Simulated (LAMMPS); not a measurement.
One boundary with several potentials: a symmetric tilt boundary about [001] in Cu (fcc), boundary plane (13 5 0) of one grain on (13 -5 0) of the other, Σ97.

Interatomic potentials used:
- EAM-type CuNi.eam.alloy: classical force field (static), pair style eam/alloy, file CuNi.eam.alloy (LAMMPS); Onat and Durukanoglu, J Phys Cond Matt, 26, 035404 (2014)
- EAM-type smf7: classical force field (static), pair style eam, the elements' _smf7.eam files (smf7) (LAMMPS); Foiles, Phys Rev B 32, 7685 (1985)
- EAM-type universal-3 set of Foiles, Baskes and Daw: classical force field (static), pair style eam, the elements' _u3.eam files (universal-3 set of Foiles, Baskes and Daw) (LAMMPS); Foiles et al, Phys Rev B, 33, 7983 (1986)

```tsv
potential	energy	excess volume	lattice constant
EAM-type CuNi.eam.alloy	0.954 J/m²	0.33 Å	3.615 Å
EAM-type smf7	0.946 J/m²	0.31 Å	3.615 Å
EAM-type universal-3 set of Foiles, Baskes and Daw	0.962 J/m²	0.29 Å	3.615 Å
```
